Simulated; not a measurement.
Consider the following.

End structure of the (115) surface of germanium, 2 pairs of surface atoms bonded, Cl on every dangling bond (bottom of the slab: built like the top, H on every dangling bond, free):

```
CELL_PARAMETERS angstrom
      8.14587     0.00000     0.00000
      2.03647    10.58180     0.00000
      0.00000     0.00000    30.50000
ATOMIC_POSITIONS crystal
  Ge 0.09294 0.00453 0.31826
  Ge 0.40454 0.00198 0.31821
  Ge 0.43753 0.21673 0.34073
  Ge 0.95427 0.21914 0.34159
  Ge 0.18598 0.63587 0.35434
  Ge 0.49855 0.63236 0.35474
  Ge 0.52273 0.85057 0.37662
  Ge 0.05084 0.85276 0.37633
  Ge 0.18495 0.26912 0.38704
  Ge 0.68561 0.25187 0.38363
  Ge 0.62738 0.47676 0.41161
  Ge 0.13058 0.48876 0.41289
  Ge 0.27574 0.89587 0.42549
  Ge 0.77872 0.88418 0.41884
  Ge 0.72374 0.10727 0.44805
  Ge 0.21995 0.11852 0.44974
  Ge 0.37037 0.51852 0.45812
  Ge 0.87037 0.51852 0.45812
  Ge 0.81481 0.74074 0.48537
  Ge 0.31481 0.74074 0.48537
  Ge 0.46296 0.14815 0.49446
  Ge 0.96296 0.14815 0.49446
  Ge 0.90741 0.37037 0.52172
  Ge 0.40741 0.37037 0.52172
  Ge 0.55383 0.78175 0.53148
  Ge 0.05797 0.77052 0.53006
  Ge 0.00166 0.99252 0.55444
  Ge 0.49914 0.00417 0.56007
  Ge 0.64820 0.41394 0.56824
  Ge 0.14804 0.40262 0.56721
  Ge 0.09269 0.62184 0.59357
  Ge 0.59176 0.63778 0.59616
  Ge 0.75124 0.03943 0.60240
  Ge 0.22972 0.03692 0.60247
  Ge 0.09366 0.25215 0.62524
  Ge 0.77681 0.25633 0.62489
  Ge 0.83686 0.67777 0.63934
  Ge 0.32429 0.67534 0.63889
  Ge 0.18518 0.89094 0.66242
  Ge 0.86972 0.89334 0.66253
  H  0.03636 0.96827 0.27206
  H  0.47851 0.96523 0.27196
  H  0.41545 0.30632 0.30014
  H  0.93122 0.30954 0.30124
  H  0.13043 0.59771 0.30822
  H  0.56843 0.59883 0.30782
  Cl 0.18208 0.28207 0.69085
  Cl 0.67891 0.28228 0.69120
  Cl 0.86083 0.56191 0.69836
  Cl 0.35843 0.56151 0.69830
  Cl 0.26884 0.93513 0.72706
  Cl 0.76606 0.93672 0.72742
```

Slab: 52 atoms, 14.4 Å thick at the start with caps and adatoms; k 4x3x1, smearing 0.025 eV, dipole-corrected; 8 atoms held, the rest relaxed; no symmetry held; no spin, no spin-orbit, no U. It is one candidate, not shown to be the stable structure of the face.

**Question.** Give the gap of the slab on its k-mesh at the level PBE.

**Answer.** 0.87 eV

**Question.** What highest filled level below the top vacuum level does PBE give?

**Answer.** 6.34 eV
